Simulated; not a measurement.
Cu on the 1x1 (110) surface of bcc Ta, one in a 1x1 cell, energies for each (7.8 Å²). Energies are against an atom of fcc Cu, without zero-point or thermal terms; each row is named by its start.

All values below come from PBE (plane waves to 420 eV, PAW).

Model: 5-atom slab, 6.8 Å thick at the start under the adsorbate (thin: gaps and levels are the slab's own), 10x10x1 mesh, Fermi-Dirac 0.1 eV, dipole correction, 2 atoms held, the rest relaxed; each run with such symmetry as its start has; no spin, no spin-orbit, no U, no dispersion correction.

A negative adsorption energy means that the adsorbate is more stable on the surface than in its reference. Starts that drift may end in the same place. Heights count from the host atoms within 0.3 Å of the top one.

| starting site | E_ads (eV) | height (Å) | nearest host atom (Å) | bonded to | Δ work function (eV) | lateral drift (Å) |
|---|---|---|---|---|---|---|
| top Ta | ? | 2.52 | Ta 2.52 | Ta | -0.75 | 0.0 |
| hollow Ta-Ta-Ta | -0.19 | 2.01 | Ta 2.60 | 4 Ta | -1.00 | 0.6 |
| bridge Ta-Ta (span 2.9 Å) | 0.13 | ? | Ta 2.63 | 2 Ta | -0.97 | 0.0 |
| bridge Ta-Ta (span 3.3 Å) | -0.19 | 2.01 | Ta 2.60 | 4 Ta | -0.99 | 0.0 |

**Question.** Complete the blanks.

**Answer.** 
- top Ta, E_ads (eV): 0.58
- bridge Ta-Ta (span 2.9 Å), height (Å): 2.20
